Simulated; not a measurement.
**Al on the Si site + Na interstitial (alpha quartz host)**

Level of theory: PBE, PAW (plane waves to 420 eV). Cell and caveats: 243-site cell; Γ-point k-points; start: the Si site; void 2.52 Å away; energies good to tenths of an eV; relaxed from one start, so a lower configuration may exist; flagged in the runs: a host whose relaxation on this sampling wasn't shown to rest.

Neighbours after relaxation, in Å: of the Al atom: O 1.72, O 1.73, O 1.78, O 1.79, Na 2.87; of the Na atom: O 2.17, O 2.21, O 2.32, O 2.40, O 2.62, O 2.66.

The name describes the start; the neighbours show where the atoms ended.

```
charge         moment (μB)  point group  largest move off a lattice site (Å)
------  ------------------  -----------  -----------------------------------
0       not spin-polarised           C1                                 0.37
```

Point groups are those of the whole cell at tolerances of 0.03 and 0.1 Å ("near" where only the looser one holds); none is given for unsettled states.

Flagged in the runs: a host whose relaxation on this sampling wasn't shown to rest.
